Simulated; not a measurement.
Reference: BaTiO₃ (R3m), PBEsol, rigid bands (plane waves, PAW, scalar-relativistic); axes and stresses refer to this cell.

```yaml
crystal:
  lattice:
    - [2.81729, 1.62656, 2.30830]
    - [-2.81729, 1.62656, 2.30830]
    - [0.00000, -3.25312, 2.30830]
  atoms:
    - { symbol: Ba, position: [0.00038, 0.00038, 0.00038] }
    - { symbol: Ti, position: [0.51143, 0.51143, 0.51143] }
    - { symbol: O, position: [0.48852, 0.98222, 0.48852] }
    - { symbol: O, position: [0.48852, 0.48852, 0.98222] }
    - { symbol: O, position: [0.98222, 0.48852, 0.48852] }
```

electron conductivity mass: 1.26 mₑ
band gap: 2.32 eV
hole conductivity mass: 2.0 mₑ

Question: Change: hydrostatic pressure 15 GPa with spin-orbit coupling. What happens to electron conductivity mass, band gap, hole conductivity mass?

Answer: electron conductivity mass shrinks to 0.64 mₑ; band gap drops to 1.87 eV; hole conductivity mass decreases to 1.03 mₑ. The polar distortion vanishes at this pressure: the cell relaxes to the cubic perovskite (Pm-3m).

Question: Change: hydrostatic pressure 5 GPa with spin-orbit coupling. What happens to electron conductivity mass, band gap, hole conductivity mass?

Answer: electron conductivity mass falls to 0.91 mₑ; band gap drops to 2.07 eV; hole conductivity mass moves little, to 1.95 mₑ.

Masses are for dilute carriers at 300 K, harmonic means over directions unless an axis is named. Spin-orbit coupling is left out unless a row names it. Stresses and pressures are the targets of the relaxation.  Cell and atoms are relaxed under load from the R3m structure, which can lose its polar distortion; other structure types are not searched.

BaTiO3 (R3m) is not the form stable at room temperature and pressure; it is a metastable, high-pressure, high- or low-temperature or hypothetical form.
